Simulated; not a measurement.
# Band edges of rocksalt LiF (Fm-3m) under biaxial stress in the (001) plane

Cell and atoms are relaxed with PBEsol to each stress (compression positive); bands and masses by r2SCAN, rigid bands (plane waves, PAW, scalar-relativistic). Strains are changes of length against the unloaded cell.

```
CELL_PARAMETERS angstrom
      0.00000     2.00394     2.00394
      2.00394     0.00000     2.00394
      2.00394     2.00394     0.00000
ATOMIC_POSITIONS crystal
  Li 0.00000 0.00000 0.00000
  F  0.50000 0.50000 0.50000
```

| stress (GPa) | strain [001] (%) | strain [100] (%) | gap (eV) | mₑ* [001] | mₑ* [100] | mₕ* [001] | mₕ* [100] |
|---|---|---|---|---|---|---|---|
| -3.60 | -2.13 | 3.21 | 9.764 | 0.88 | 0.86 | 4.0 | 3.8 |
| -2.40 | -1.35 | 1.97 | 9.934 | 0.88 | 0.87 | 3.9 | 3.7 |
| -1.20 | -0.65 | 0.92 | 10.078 | 0.89 | 0.88 | 3.7 | 3.7 |
| 0 | 0 | 0 | 10.202 | 0.89 | 0.89 | 3.6 | 3.6 |
| 1.20 | 0.61 | -0.83 | 10.280 | 0.89 | 0.90 | 3.7 | 3.6 |
| 2.40 | 1.19 | -1.58 | 10.348 | 0.89 | 0.91 | 3.7 | 3.7 |
| 3.60 | 1.74 | -2.26 | 10.412 | 0.90 | 0.91 | 3.6 | 3.8 |

[001] is the normal of the loaded plane; [010] strains as [100]. Masses are conductivity masses at 300 K in electron masses.

Question: From the two loads next to zero, find the biaxial modulus and the ratio of out-of-plane to in-plane strain.

Answer: Between -1.20 and 1.20 GPa the strain along [100] changes by -1.75 % and that along [001] by 1.26 %. The modulus is 2.40/0.0175 = 137 GPa and the ratio of the strains -0.72 (PBEsol, atoms relaxed). For a cubic (001) plane the ratio is −2C₁₂/C₁₁ and the modulus C₁₁ + C₁₂ − 2C₁₂²/C₁₁, which gives C₁₁ ≈ 125 GPa and C₁₂ ≈ 45 GPa.

Question: Is the response still linear at the largest tension?

Answer: The modulus predicts 2.63 % at -3.60 GPa; the table has 3.21 %, so the crystal is softer there.

Question: How fast does the gap move on either side of zero load?

Answer: Under tension, (10.078 − 10.202) eV over -1.20 GPa = 103 meV/GPa, or about -13 eV per unit strain; under compression, (10.280 − 10.202) eV over 1.20 GPa = 65 meV/GPa, or about -9.4 eV per unit strain. The two slopes part by 38 meV/GPa; gaps are resolved to about 0.01 eV, which allows 17 meV/GPa, so they differ.

Masses are those of dilute carriers in rigid bands with one relaxation time, without polarons. Third decimals of gaps are kept for the arithmetic. Spin-orbit coupling is left out. Every relaxation keeps the rocksalt phase (space group I4/mmm under this load), so a transition, a distortion that breaks the symmetry or fracture can't show.
